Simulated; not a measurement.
# B on the Ga site (B_Ga) in beta Ga2O3

Method: PBE, PAW (plane waves to 420 eV). The supercell holds 120 host sites (1×3×2 repeats of a cell of 20 atoms), with a 2×2×2 shifted k-point sampling for the final energies. Site at the start: the Ga(2) site. Finite-size correction: monopole term and site-potential alignment. Dielectric constants: PBE linear response of the host. Host gap at this level: 2.01 eV. These values are not converged in cell size to better than tenths of an eV. Levels are measured in PBE's own, too narrow, gap. Spin–orbit coupling is left out. Each state is the lowest found from its start.

Formation energies E_f are given with the Fermi level at the valence-band maximum. Chemical conditions: Ga-rich (Δμ(Ga) = 0.00 eV, Δμ(B) = -1.36 eV, bounded by B2O3 (P3_121); only phases computed here count, gases as isolated molecules at 0 K); O-rich (Δμ(Ga) = -4.56 eV, Δμ(B) = -5.92 eV, bounded by B2O3 (P3_121); only phases computed here count, gases as isolated molecules at 0 K). Reference phases: B: alpha boron, Ga: alpha gallium.

Charges with a result: +1, 0, −1. Others weren't obtained, and one of them could lie lower, also by skipping a charge.

```csv
charge,moment (μB),point group,largest move off a lattice site (Å),image correction with alignment (eV),"E_f, Ga-rich (eV)","E_f, O-rich (eV)"
+1*,1.0,Cs,1.03,–,–,–
0,not spin-polarised,Cs,1.03,–,1.82,1.82
−1*,quenched,Cs,1.02,–,–,–
```

* At this level the carrier isn't localised at the defect: at charge +1 holes occupy the valence band; at charge −1 electrons occupy the conduction band. Such a state is shallow or no state of the defect, and this cell gives it no level.

Point groups are those of the whole cell at tolerances of 0.03 and 0.1 Å ("near" where only the looser one holds); none is given for unsettled states.

Starting moments that weren't kept: charge −1 began with 1 μB and ended with 0.0.

Not the lowest form: the same atoms on another site or from another start ended lower, by 0.57 eV at charge 0.

Flagged in the runs: a host whose relaxation on this sampling wasn't shown to rest.
